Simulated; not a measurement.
This concerns the energy of one form of Te over another. The value is E(A) − E(B), in meV per atom.

A: Te (diamond, Fd-3m), 2 atoms in the cell; this is a structure built by hand that this text hasn't matched to a measured one; metallic (partly filled levels) with PBE, k-point mesh 8×8×8 on the run's own vectors.
```yaml
crystal:
  lattice:
    - [0.00000, 3.53782, 3.53782]
    - [3.53782, 0.00000, 3.53782]
    - [3.53782, 3.53782, 0.00000]
  atoms:
    - { symbol: Te, position: [0.00000, 0.00000, 0.00000] }
    - { symbol: Te, position: [0.25000, 0.25000, 0.25000] }
```

B: Te (P3₁21), 3 atoms in the cell, k-point mesh 12×12×6 on the run's own vectors.
```
Te
1.0
    4.31533     0.00000     0.00000
   -2.15767     3.73719     0.00000
    0.00000     0.00000     5.96839
Te
3
Direct
  0.28525   0.00000   0.33333
  0.00000   0.28525   0.66667
  0.71475   0.71475   0.00000
```

Plane-wave PAW calculations with the program, its default PAW set, cutoff 420 eV, 500 eV for r2SCAN. The structures are at rest with PBE+D3(BJ); other levels are single points on them. Neutral cells; Fermi-Dirac smearing of at most 0.05 eV in the solids, energies taken to zero width. The lattices are those relaxed with PBE+D3(BJ), so at other levels the solids can be strained, which adds to the spread. A dispersion term (D3(BJ), or D4 for r2SCAN) was computed beside these levels and is taken off wherever the name lacks it. The PAW files were made for PBE and serve at the other functionals too. Space groups of crystals are read within 0.01 Å. Nuclei at rest; no vibrational terms. The runs are scalar-relativistic, without spin-orbit coupling. No phonons were computed, so the higher form may be unstable once its symmetry is let go.

Problem. Estimate the value that r2SCAN returns for this input.

Solution. 508 meV/atom for A less B, so Te (P3₁21) (B) lies lower.

Problem. List the value at the remaining levels and say how far they part.

Solution. 
```csv
Method,value (meV/atom),less r2SCAN
PBE+D3(BJ),561,53
r2SCAN+D4,551,43
```

The levels shown span 53 meV/atom, from r2SCAN (508) to PBE+D3(BJ) (561).
